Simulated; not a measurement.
The starting structures come from a database of crystals and need not be the phases stable at ambient conditions.

 Where the default PAW files enter, the runs use the earlier of the program's two default sets.

By PBEsol, the system below comes out a metal.

A figure of merit of an interconnect metal is its ballistic conductance per area.

```xyz
2
Lattice="2.9902 0.0000 0.0000 0.0000 4.2288 0.0000 0.0000 2.1144 2.1144" Properties=species:S:1:pos:R:3 pbc="T T T"
Zn     1.4951     2.1144     0.0000
Rh     0.0000     0.0000     0.0000
```

Space group of this cell: Pm-3m, CsCl type. The cell is taken as given; by PBEsol its mean pressure is -3.3 GPa.

The current flows along the normal of the first two printed cell vectors, the (110) plane of the conventional cell. No spin-orbit coupling; the value is a mean over 0.1 eV about the Fermi level.

Task: Predict the ballistic conductance per area from PBEsol.

Result: 0.99 × 10¹⁵ S/m² for both spins.
